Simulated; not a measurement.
```
ZnSe
1.0
    4.02212     0.00000     0.00000
   -2.01106     3.48325     0.00000
    0.00000     0.00000     6.60113
Zn Se
2 2
Direct
  0.33333   0.66667   0.00031
  0.66667   0.33333   0.50031
  0.33333   0.66667   0.37469
  0.66667   0.33333   0.87469
```

The cell is a database entry relaxed within its symmetry; it need not be the phase found at ambient conditions. The polar cell is relaxed at -2 GPa. The structure is held there; whether it is the stable one at that pressure was not tested.

Task: Give the diagonal Born effective charges atom by atom and the electronic dielectric tensor from linear response, PBEsol.

Result: 
| atom | Z*xx | Z*yy | Z*zz |
|---|---|---|---|
| Zn1 | 1.99 | 1.99 | 2.11 |
| Zn2 | 1.99 | 1.99 | 2.11 |
| Se3 | -1.99 | -1.99 | -2.11 |
| Se4 | -1.99 | -1.99 | -2.11 |

ε∞ diagonal: 7.3, 7.3, 7.4. The program warned that the k mesh resolves the field response only roughly, so the permittivities are not converged. Away from Γ the polar cell without biaxial strain shows no imaginary mode on a 2×2×2 mesh.
